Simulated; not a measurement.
A computed series for ZnCu2GeS4: element substitutions

The reference is ZnCu₂GeS₄ (space group I-4, No. 82; a = 5.2668 Å, c = 10.4854 Å).

Each row replaces one element on all its sites; cell and atoms are relaxed.

Levels (PAW, earlier PAW set): PBEsol (420 eV, without spin-orbit coupling); PBEsol+SOC (420 eV, with spin-orbit coupling).

Band gaps by level, all at the geometries relaxed with PBEsol:

```tsv
case	PBEsol	PBEsol+SOC
base	0.60 eV	0.60 eV
S → Cl	0.29 eV	0.29 eV
S → Pb	zero	zero
```

Single points use the geometry relaxed with PBEsol. The spin-orbit shifts are approximate. Stability against distortions was not tested. As relaxed here, ZnCu2GeCl4 and ZnCu2Pb4Ge are hypothetical phases, not in the database extracts checked. No Hubbard U is applied. The runs without spin-orbit coupling are not spin-polarised. ZnCu2GeCl4 and ZnCu2Pb4Ge changed shape or symmetry markedly on relaxing and may have left the parent's structure type. A zero or small gap of ZnCu2GeCl4 can be the functional's error rather than a property of the material.
